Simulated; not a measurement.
Take CsSnI$_{3}$ in the cubic perovskite structure (space group Pm-3m, No. 221; a = 6.271 Å) as the base. Axes: x, y, z lie along the cube axes.

Level of theory: plane-wave PAW DFT at the PBE level (unnamed code 420 eV), no spin-orbit coupling, earlier PAW set.

Before the change:

- Band gap: 0.45 eV
- Shortest interatomic distance: 5.925 bohr

Now apply this change: biaxial strain −0.67 %, plane normal [001], relaxed out of plane (Cartesian); in-plane vectors clamped, the third vector and the atoms free.

How does this affect the out-of-plane strain?

The out-of-plane strain is +0.49 %.

Estimate the effect on the band gap.

The band gap decreases by 0.086 eV to 0.37 eV.

What happens to the shortest interatomic distance?

The shortest interatomic distance decreases by 0.0397 bohr to 5.886 bohr.

With I present, leaving out spin-orbit coupling can change the band edges. Whether these cells are dynamically stable was not tested. Many cubic perovskites are stable only at high temperature; tilts and polar distortions were not tested.
